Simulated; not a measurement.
Starting structure for N on the 1x1 (0001) surface of hcp Co, ferromagnetic, one in a 2x2 cell, started at the site 'bridge Co-Co (span 2.5 Å)'.

```
CELL_PARAMETERS angstrom
      4.98583     0.00000     0.00000
     -2.49292     4.31786     0.00000
      0.00000     0.00000    25.50000
ATOMIC_POSITIONS crystal
  Co 0.33333 0.16667 0.38286
  Co 0.33333 0.66667 0.38286
  Co 0.83333 0.16667 0.38286
  Co 0.83333 0.66667 0.38286
  Co 0.16667 0.33333 0.45946
  Co 0.16667 0.83333 0.45946
  Co 0.66667 0.33333 0.45946
  Co 0.66667 0.83333 0.45946
  Co 0.33333 0.16667 0.54054
  Co 0.33333 0.66667 0.54054
  Co 0.83333 0.16667 0.54054
  Co 0.83333 0.66667 0.54054
  Co 0.16667 0.33333 0.61714
  Co 0.16667 0.83333 0.61714
  Co 0.66667 0.33333 0.61714
  Co 0.66667 0.83333 0.61714
  N  0.16667 0.08333 0.67988
```

These are PBE (plane waves to 420 eV, PAW) values and carry that method's errors.

Set-up: 17 atoms, 6.0 Å thick at the start under the adsorbate (thin: gaps and levels are the slab's own); mesh 7x7x1; 0.1 eV smearing; dipole correction on; 8 atoms held, the rest relaxed; held to the start's symmetry, so lower structures may exist; spin-polarised, no spin-orbit, no U, no dispersion correction. Held atoms (counted from 1): 1, 2, 3, 4, 5, 6, 7, 8.

### Question
Which atoms move most when this structure relaxes, how far, and what energy is gained?

### Answer
the energy falls by 2.05 eV. The run ends with a moment of 24.8 μB a cell. At the end it is bonded to 3 Co. In PBE it is, or lies within 0.03 eV of, the lowest of the starts that converged. Moves over a fifth of the largest (Å, atoms counted from 1):

| atom | Δx | Δy | Δz |
|---|---|---|---|
| N17 | 0.62 | 0.36 | -0.61 |

Path of the relaxation:

| step | E − E_final (eV) | largest force component (eV/Å) |
|---|---|---|
| 1 | 2.050 | 4.894 |
| 2 | 1.182 | 3.761 |
| 4 | 0.456 | 0.579 |
| 5 | 0.257 | 0.915 |
| 6 | 0.061 | 0.582 |
| 7 | 0.057 | 1.080 |
| 9 | 0.000 | 0.059 |
| 10 | 0.000 | 0.003 |
